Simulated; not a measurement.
## Cell size and the alloy SiSn ((Si,Sn))

Plane-wave PAW runs of the program at PBE (with D3(BJ) for the tetradymite and GeS types), 420 eV, without spin–orbit coupling; cells and atoms relaxed; mixing enthalpies per site of the (first) mixed sublattice against end members in the same cell and mesh; gaps on sampled points, which include Γ for 16 and 32 atoms but not for 64, so the 0.07 eV there doesn't show that a larger cell opens a gap. End members are held in the type of the alloy, stable or not. The cost of a cell grows about as the cube of its size, less what the coarser mesh gives back.

```
atoms   first-shell order (0 is random)  mixing enthalpy (meV)  gap (eV)
------  -------------------------------  ---------------------  --------
(1) 16                             0.00                    178    closed
(2) 16                             0.00                    176    closed
(3) 32                             0.00                    131    closed
(4) 32                            +0.12                    145    closed
(5) 32                            +0.06                    141    closed
(6) 64                             0.00                    151      0.07
(7) 64                            -0.16                      …      0.07
```

Q: What mixing enthalpy belongs in row (7)?

A: 
- (7) 64, mixing enthalpy (meV): 135
